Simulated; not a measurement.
Levels about the gap of amorphous Si28C16N24O4H8 (80 atoms in a cell of 1003 Å³, 2.30 g/cm³; zone centre alone, so wide bands show as single levels with stretches between that a denser mesh fills), at the geometry that PBE relaxed, where it gives -2.9 GPa on a denser mesh. The participation number counts the atoms over which a state spreads; weights are charges in smoothed Voronoi cells. The levels come from a single point, so bond lengths are those of that geometry. Method of the levels: PBE, scalar-relativistic without spin-orbit coupling. Sampling: the zone centre alone; Fermi-Dirac width 0.02 eV; no spin polarisation.

A CHGNet melt-quench gave the starting glass, which DFT then relaxed. O and N atoms were pushed apart under 1.9 Å during the dynamics, to hinder bonds among them. The hot cell started wider than the set density and was brought back towards it in steps. It is the lowest in DFT energy of 2 quenches. It is a model cell: composition and starting density were chosen by hand, and all elements were melted together. No dispersion term was used. Its density started from a set value of 2.30 and ended at 2.30 g/cm³. The simulated quench (nominally 500 K/ps over its main leg) is rapid and tends to freeze in more defects than a deposited or slowly cooled glass has. A cell of this size samples the disorder only roughly. The volume was held where the preparation left it, at a PBE pressure of -2.9 GPa (tension). Stress components on the final sampling reach 6.3 GPa. On a 2×2×2 Γ-centred mesh force components of up to 0.19 eV/Å stay, since the relaxation ran on the zone centre alone. Cycles of charging lowered its energy after that relaxation.

```json
[
 {"E - E(highest filled), eV": "-0.79", "filling": "filled", "participation number": "31.5", "largest on": "C, 4 neighbours", "weight Si": "0.28", "weight N": "0.38", "weight C": "0.30", "weight O": "0.02"},
 {"E - E(highest filled), eV": "-0.77", "filling": "filled", "participation number": "8.2", "largest on": "N, 2 neighbours", "weight Si": "0.21", "weight N": "0.52", "weight C": "0.22", "weight O": "0.02"},
 {"E - E(highest filled), eV": "-0.64", "filling": "filled", "participation number": "22.4", "largest on": "N, 2 neighbours", "weight Si": "0.23", "weight N": "0.38", "weight C": "0.34", "weight O": "0.02"},
 {"E - E(highest filled), eV": "-0.47", "filling": "filled", "participation number": "21.0", "largest on": "N, 3 neighbours", "weight Si": "0.21", "weight N": "0.52", "weight C": "0.24", "weight O": "0.02"},
 {"E - E(highest filled), eV": "-0.35", "filling": "filled", "participation number": "11.1", "largest on": "N, 2 neighbours", "weight Si": "0.20", "weight N": "0.36", "weight C": "0.38", "weight O": "0.02"},
 {"E - E(highest filled), eV": "-0.18", "filling": "filled", "participation number": "10.8", "largest on": "C, 3 neighbours", "weight Si": "0.22", "weight N": "0.32", "weight C": "0.41", "weight O": "0.02"},
 {"E - E(highest filled), eV": "0.00", "filling": "filled", "participation number": "13.1", "largest on": "Si, 3 neighbours", "weight Si": "0.60", "weight N": "0.20", "weight C": "0.12", "weight O": "0.06"},
 {"E - E(highest filled), eV": "1.00", "filling": "empty", "participation number": "16.2", "largest on": "Si, 3 neighbours", "weight Si": "0.40", "weight N": "0.25", "weight C": "0.29", "weight O": "0.02"},
 {"E - E(highest filled), eV": "1.37", "filling": "empty", "participation number": "23.8", "largest on": "Si, 4 neighbours", "weight Si": "0.49", "weight N": "0.23", "weight C": "0.22", "weight O": "0.04"},
 {"E - E(highest filled), eV": "1.49", "filling": "empty", "participation number": "30.2", "largest on": "Si, 4 neighbours", "weight Si": "0.51", "weight N": "0.24", "weight C": "0.18", "weight O": "0.03"},
 {"E - E(highest filled), eV": "1.54", "filling": "empty", "participation number": "23.0", "largest on": "Si, 3 neighbours", "weight Si": "0.50", "weight N": "0.29", "weight C": "0.17", "weight O": "0.02"},
 {"E - E(highest filled), eV": "1.74", "filling": "empty", "participation number": "9.2", "largest on": "C, 3 neighbours", "weight Si": "0.26", "weight N": "0.32", "weight C": "0.37", "weight O": "0.02"},
 {"E - E(highest filled), eV": "1.85", "filling": "empty", "participation number": "28.6", "largest on": "Si, 3 neighbours", "weight Si": "0.39", "weight N": "0.23", "weight C": "0.32", "weight O": "0.03"},
 {"E - E(highest filled), eV": "1.96", "filling": "empty", "participation number": "21.3", "largest on": "C, 3 neighbours", "weight Si": "0.42", "weight N": "0.20", "weight C": "0.30", "weight O": "0.05"}
]
```

Most localised among these is the filled level at -0.77 eV, on a N atom, which has 2 neighbours (C 1.30 Å, Si 1.68 Å).
